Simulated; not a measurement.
```
CELL_PARAMETERS angstrom
      0.00000     2.81702     2.81702
      2.81702     0.00000     2.81702
      2.81702     2.81702     0.00000
ATOMIC_POSITIONS crystal
  Se 0.25000 0.25000 0.25000
  Zn 0.00000 0.00000 0.00000
```

List the harmonic phonon frequencies (cm⁻¹; finite displacements on a 6×6×6 mesh, PBEsol k mesh 6×6×6) at q = (0.000, 0.167, -0.167), (0.000, 0.333, -0.333), (0.000, 0.000, 0.333), in fractions of this cell's reciprocal vectors. At Γ leave out the LO-TO shift.


- (0.000, 0.167, -0.167): 46, 66, 108, 208, 210, 235
- (0.000, 0.333, -0.333): 66, 93, 167, 194, 211, 226
- (0.000, 0.000, 0.333): 49, 49, 140, 210, 210, 227

The PAW data sets were generated under PBE and serve the other functionals too.
